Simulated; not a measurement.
An input (plane-wave PAW DFT at the PBE level (420 eV), no SOC):

Input:
```yaml
crystal:
  lattice:
    - [3.7329098527, 0, 0]
    - [1.8664549263, 3.2327947624, 0]
    - [1.8664549263, -1.0775982541, 2.9363992975]
  atoms:
    - { symbol: Li, position: [0, 0, 0] }
    - { symbol: Cl, position: [0, 0.5, 0.5] }
basis: { ecutwfc: 420, ecutrho_ratio: 4, xc_grid: 2, fft_grid_basis: typed }
kpoints: { mp_grid: { grid: [11, 11, 11] } }
hamiltonian:
  xc: pbe
  dispersion: none
  pseudopotentials: { kind: paw }
scf: { occupations: { method: fermi_dirac, width: 0.05 } }
relax: { f_tol: 0.005, max_steps: 50, cell: { stress_tol: 0.01, fix: [a, b, gamma] } }
output: { forces: true, stress: true }
checkpoint: { write: state.ck, write_every: 1000 }
```

Which symmetry and how many k-points will the program report, and about how many plane waves at Γ?

Space group R-3m (ITA 166) with 12 operations, k-points 146 of 1331, and 687 plane waves at Γ.

And the final pressure?

-1.09 GPa (compression positive).

The cells carry an imposed strain or load. Whether these cells are dynamically stable was not tested. The cell was made from LiCl in the rock salt structure (space group Fm-3m, No. 225) by this change: biaxial strain +2.50 %, plane normal [111], relaxed out of plane.
